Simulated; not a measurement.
# NH3 on monolayer 1H MoS2, one in a 3x3 cell, started at the site 'bridge S-S (span 3.2 Å)'

Host crystal: monolayer 1H MoS2, with a band gap (PBE, scalar-relativistic without spin-orbit coupling).

Level of theory: PBE with D3(BJ) dispersion (plane waves to 420 eV, PAW).

Slab: 31 atoms; k 2x2x1, smearing 0.01 eV, dipole-corrected; 1 atoms held, the rest relaxed; no symmetry held; no spin, no spin-orbit, no U. At the end no host atom lies within bonding distance. In D3-corrected PBE it is, or lies within 0.03 eV of, the lowest of the starts that converged.

- adsorption energy against NH3(g) = -0.17 eV
- change of the step from the bottom to the top vacuum level, against the clean slab = -0.75 eV
- energy released by relaxation = 2.31 eV
- height of the binding atom over the mean of the host atoms within 0.3 Å of the top one = 2.713 Å
- nearest host atoms of the binding atom = S at 3.27 Å, S at 3.27 Å, S at 3.31 Å
- largest move of a host atom = 0.02 Å
- note = in the relaxation the adsorbate left its starting site by 0.9 Å
- cost = roughly 18 core-minutes

A negative adsorption energy means that the adsorbate is more stable on the surface than in its reference.
